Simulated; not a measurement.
# Generalised stacking-fault line: PbSe (rock salt), {111} plane, cut in the gap of 1.79 Å between Pb and Se layers, slip along 1/2<110>

All values below come from PBE (plane waves to 420 eV, PAW).

One fault in a tilted periodic cell of 12 layers (21.540 Å high, held); atoms relax along the normal alone, which with the held height raises the peaks somewhat. Slip vector 4.397 Å long. k-points: Γ-centred 7×7×2 mesh; occupations: Fermi-Dirac, 0.050 eV; spin polarisation not allowed. No spin-orbit coupling.

```
fraction of slip | γ (mJ/m²)
    0.000 |  0
    0.083 | #### 68
    0.167 | ############ 201
    0.250 | ################### 332
    0.333 | ######################### 434
    0.417 | ############################# 497
    0.500 | ############################## 519
    0.583 | ############################# 497
    0.667 | ######################### 434
    0.750 | ################### 332
    0.833 | ############ 201
    0.917 | #### 68
```

```yaml
highest_fault_energy_on_the_line: 519 mJ/m² at 0.50 of the slip
inner minima (faults that can rest on this line): none on the points computed
steepest rise (ideal shear stress of rigid slip, from neighbouring points): 3.6 GPa
pressure_of_the_held_cell_at_the_peak: 1.71 GPa
```
